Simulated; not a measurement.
# PBE against r2SCAN: ZnS, tensor shear ε_xy = +3.10 %

The parent structure is ZnS in the wurtzite structure (space group P6_3mc, No. 186; a = 3.845 Å, c = 6.306 Å). Axes: x lies along a and z along c of the hexagonal cell.

(Cell as relaxed with PBE.)

Levels (PAW, earlier PAW set): PBE (420 eV, no SOC); r2SCAN (500 eV, no SOC).

Each level relaxes its own structure.

```
base                      PBE    r2SCAN
-------------------  --------  --------
volume per atom      20.19 Å³  19.60 Å³
lattice parameter a   3.845 Å   3.807 Å
band gap              2.07 eV   2.77 eV
```

One thing is altered: a pure shear with ε_xy = ε_yx = 0.0310; the atoms relax in the strained cell.

```csv
quantity,PBE,r2SCAN
largest internal atomic displacement,0.056 Å,0.056 Å
"stress (xx, yy, zz, yz, xz, xy; compression positive)","(-0.09, 0.15, -0.07, 0.00, 0.00, -1.98) GPa","(-0.11, 0.17, -0.08, 0.00, 0.00, -2.12) GPa"
"valence-band top at Γ (three highest levels, from the VBM)","0.00, -0.20, -0.25 eV","0.00, -0.22, -0.27 eV"
gap character,direct at Γ,direct at Γ
```

The two agree on the largest internal atomic displacement and gap character. Neither level is exact; r2SCAN is the comparison here, not a measurement.

Stability against distortions was not tested. k-point labels follow each cell's own Brillouin zone.
